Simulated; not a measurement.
# A computed series for Mo: response to strain

Consider Mo in the bcc (W type) structure (space group Im-3m, No. 229; a = 3.130 Å; relaxed with 0.1 eV smearing). Axes: x, y, z lie along the cube axes.

Strains are applied to the cell and any free atomic positions relax.

Method: PBEsol/PAW, no spin-orbit coupling.

Candidates:
(a) uniaxial strain ε_zz = −2.50 %
(b) uniaxial strain ε_zz = −1.00 %
(c) uniaxial strain ε_zz = −3.00 %

Notes on the quantities. energy relative to the base: free energy F.

Problem. Order them by energy relative to the base, lowest first.

Solution. (b) uniaxial strain ε_zz = −1.00 % (+2.4 meV/atom), (a) uniaxial strain ε_zz = −2.50 % (+16 meV/atom), (c) uniaxial strain ε_zz = −3.00 % (+23 meV/atom)

Stability against distortions was not tested. All final runs are without spin polarisation.
